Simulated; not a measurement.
BeSe under load (space group R3m), r2SCAN with spin-orbit coupling, rigid bands. Condition of this run: uniaxial stress along [111] of -1 GPa (compression positive) (the target of the relaxation). Band gap 2.98 eV, N_c = 1.91e19 cm⁻³ and N_v = 1.46e19 cm⁻³ at 300 K, conductivity masses of 0.356 mₑ (electrons) and 0.593 mₑ (holes). Take k_BT = 0.02585 eV.

Find the intrinsic carrier density and the intrinsic Fermi level.

n_i = √(N_c N_v) exp(−E_g/2k_BT) = 1.67e19 × exp(−57.64) = 1.6e-6 cm⁻³. The level lies (k_BT/2) ln(N_v/N_c) = -3 meV from mid-gap (positive towards the conduction band). Each 0.1 eV added to the gap lowers n_i by a factor of 6.9.

What thermal injection velocity √(2k_BT/πm) limits a ballistic channel?

9.02e6 cm/s for electrons and 6.99e6 cm/s for holes, a ratio of √(m_h/m_e) = 1.29, for dilute carriers.

A film of it is 5 nm thick. Estimate the confinement energies in an infinite well.

ħ²π²/(2m t²) = 0.376 eV·nm²/(m/mₑ × t²) gives 42.3 meV for electrons and 25.4 meV for holes, so the gap would widen to about 3.05 eV. Finite barriers and nonparabolic bands lower this, and with several valleys or bands the heaviest mass along the normal sets the lowest level, not this average.

Rigid bands with the computed gap; masses take one relaxation time for all states.
